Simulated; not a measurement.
The reference is YOF (space group R-3m, No. 166; a = 3.820 Å, c = 19.110 Å (hexagonal axes)).

(Cell as relaxed with PBE.)

Levels (PAW): PBE (420 eV, no SOC); PBEsol (420 eV, no spin-orbit coupling).

Each level relaxes its own structure.

```csv
base,PBE,PBEsol
volume per atom,13.41 Å³,12.90 Å³
lattice parameter a,7.218 bohr,7.132 bohr
band gap,4.99 eV,4.96 eV
```

Now apply this change: hydrostatic tension (pressure −1 GPa).

```tsv
quantity	PBE	PBEsol
shortest interatomic distance	4.303 bohr	4.258 bohr
c/a ratio	5.008	4.989
```

PBE's shortest interatomic distance lies 0.045 bohr above PBEsol's (1.0 %); PBE's c/a ratio lies 0.0185 above PBEsol's. Neither level is exact; PBEsol is the comparison here, not a measurement.

Load acts through the strain it causes; cell and atoms are relaxed under it. No phonon test of stability was made.
